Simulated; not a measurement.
Start of a relaxation of rutile-type MgF2 (0 0 1) on zinc-blende InSb (0 0 1) (film strained to the substrate, faces as cut), prepared with a machine-learned potential:

```
CELL_PARAMETERS angstrom
      4.69343     0.00000    -0.01608
      0.00000     4.69343     0.02252
     -0.09434     1.30539    27.63557
ATOMIC_POSITIONS crystal
  In 0.00433 0.88960 0.22237
  In 0.57774 0.64876 0.10153
  In 0.22874 0.86886 0.44688
  In 0.46378 0.40491 0.34344
  Sb 0.07806 0.40040 0.15915
  Sb 0.27368 0.15983 0.07101
  Sb 0.96982 0.38258 0.40720
  Sb 0.51103 0.92322 0.28334
  Mg 0.32214 0.43349 0.61322
  Mg 0.81925 0.94799 0.57166
  F  0.61993 0.13344 0.62116
  F  0.10213 0.23038 0.56054
  F  0.53934 0.66861 0.56030
  F  0.02491 0.72876 0.62082
  Mg 0.32787 0.39590 0.72811
  Mg 0.82561 0.91242 0.67759
  F  0.63012 0.09238 0.73131
  F  0.12682 0.21674 0.67209
  F  0.52292 0.61236 0.67213
  F  0.02552 0.69726 0.73112
  Mg 0.33277 0.35933 0.83892
  Mg 0.83046 0.87612 0.78819
  F  0.63492 0.05564 0.84351
  F  0.13274 0.18002 0.78452
  F  0.52741 0.57488 0.78461
  F  0.03000 0.65953 0.84334
  Mg 0.33643 0.32473 0.94538
  Mg 0.83537 0.83800 0.90285
  F  0.62101 0.04127 0.95481
  F  0.13351 0.13845 0.89503
  F  0.53614 0.54310 0.89516
  F  0.05550 0.60454 0.95482
```

All values below come from PBE (plane waves to 420 eV, PAW). Scalar-relativistic, without spin–orbit coupling; the runs are not spin-polarised. Its k-point mesh 5×5×1, Fermi–Dirac width 0.05 eV.

Held fixed: cell quantities a, b, gamma; free forces relaxed under 0.04 eV/Å.

Problem. What does it relax into, and how much energy is released?

Solution. The energy falls by 0.857 eV, and the end has space group P1.

```
CELL_PARAMETERS angstrom
      4.68766    -0.00383     0.23314
     -0.00230     4.69190     0.12176
      1.36658     1.89714    26.00898
ATOMIC_POSITIONS crystal
  In 0.12225 0.79107 0.23104
  In 0.61758 0.64086 0.09494
  In 0.49657 0.63784 0.45630
  In 0.50868 0.18310 0.36105
  Sb 0.98417 0.32866 0.17009
  Sb 0.26467 0.15688 0.07533
  Sb 0.97155 0.16161 0.43104
  Sb 0.57848 0.72114 0.29599
  Mg 0.39818 0.51339 0.60283
  Mg 0.93024 0.04779 0.54961
  F  0.70064 0.21285 0.60581
  F  0.23210 0.33565 0.54538
  F  0.63808 0.75523 0.54498
  F  0.09390 0.81246 0.60543
  Mg 0.32870 0.44643 0.72395
  Mg 0.86202 0.97797 0.66653
  F  0.63164 0.14259 0.72510
  F  0.16757 0.28245 0.66389
  F  0.55884 0.67736 0.66384
  F  0.02384 0.74864 0.72517
  Mg 0.25971 0.38056 0.84276
  Mg 0.79216 0.91204 0.78638
  F  0.56097 0.07614 0.84525
  F  0.09732 0.21657 0.78357
  F  0.49036 0.61024 0.78367
  F  0.95470 0.68245 0.84546
  Mg 0.19070 0.32015 0.95745
  Mg 0.72160 0.84354 0.90925
  F  0.47508 0.02745 0.96370
  F  0.02321 0.14923 0.90239
  F  0.42408 0.54887 0.90246
  F  0.90041 0.60228 0.96546
```
